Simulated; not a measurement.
A set of cells, compared by their work function (top / bottom face where they differ).

Cell A: a slab of Pd (fcc, Fm-3m) cut along (111), 4 atoms, hexagonal cell of 2.79 Å (6.7 Å²), symmetry P-3m1 within 0.02 Å, 6.8 Å thick under 16 Å of vacuum, in-plane vectors held at the crystal's; planes from bottom to top: Pd × 4; all atoms within 0.5 Å of the crystal's sites, in a cell too small to show a reconstruction; spin state with PBE: run without spin, k-point mesh 19×19×1.
```xyz
4
Lattice="2.7899 0.0000 0.0000 1.3950 2.4161 0.0000 0.0000 0.0000 22.8339" Properties=species:S:1:pos:R:3 pbc="T T T"
Pd     1.3950     0.8054     8.0075
Pd     2.7899     1.6108    10.2870
Pd     1.3950     2.4161    12.5469
Pd     1.3950     0.8054    14.8263
```

Cell B: a slab of Pd (fcc, Fm-3m) cut along (111), 9 atoms, hexagonal cell of 2.79 Å (6.7 Å²), symmetry P-3m1 within 0.02 Å, 18.2 Å thick under 16 Å of vacuum, in-plane vectors held at the crystal's; planes from bottom to top: Pd × 9; all atoms within 0.5 Å of the crystal's sites, in a cell too small to show a reconstruction; spin state with PBE: run without spin, k-point mesh 19×19×1.
```
CELL_PARAMETERS angstrom
      2.78991     0.00000     0.00000
      1.39496     2.41613     0.00000
      0.00000     0.00000    34.22362
ATOMIC_POSITIONS crystal
  Pd 0.33333 0.33333 0.23395
  Pd 0.66667 0.66667 0.30059
  Pd 0.00000 0.00000 0.36690
  Pd 0.33333 0.33333 0.43344
  Pd 0.66667 0.66667 0.50000
  Pd 0.00000 0.00000 0.56656
  Pd 0.33333 0.33333 0.63310
  Pd 0.66667 0.66667 0.69941
  Pd 0.00000 0.00000 0.76605
```

All numbers come from an electronic-structure code, plane waves with PAW, its PAW set soft_1, cutoff 420 eV, 500 eV for r2SCAN. The structures are at rest with PBE, within the held lattices; other levels are single points on them. Neutral cells; Fermi-Dirac smearing of at most 0.10 eV in the solids, energies taken to zero width. The lattices are those relaxed with PBE, so at other levels the solids can be strained, which adds to the spread. The structures are the rest points that the relaxations reached, not proven lowest. Values are for these cell sizes. Spin-orbit coupling is left out. A dispersion term ran beside these levels; it doesn't touch the electrons. Vacuum level less Fermi level; the slabs are metallic.

**Question.** Give the work function (top / bottom face where they differ) (eV) at the level r2SCAN, cell by cell.

**Answer.** 
| system | r2SCAN |
|---|---|
| A | 5.23 |
| B | 5.22 |

With r2SCAN the top face's value differs by no more than 0.01 eV between the cells.

**Question.** How do the other levels compare?

**Answer.** 
```json
[
 {"system": "A", "PBE": "5.23"},
 {"system": "B", "PBE": "5.22"}
]
```

With PBE the top face's value differs by no more than 0.01 eV between the cells.
